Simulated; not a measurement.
Base system: CsPbCl₃ in the cubic perovskite structure (space group Pm-3m, No. 221; a = 5.7356 Å). Axes: x, y, z lie along the cube axes.

Level of theory: PBE/PAW, no SOC.

Now apply this change: biaxial strain +1.50 %, plane normal [111], relaxed out of plane (Cartesian); in-plane vectors clamped, the third vector and the atoms free.

Question: Predict the new ratio −ε⊥/ε∥.

Answer: The ratio −ε⊥/ε∥ comes out as 1.26.

Whether these cells are dynamically stable was not tested. Many cubic perovskites are stable only at high temperature; tilts and polar distortions were not tested. This is not the structure that CsPbCl3 has at room temperature and ambient pressure.
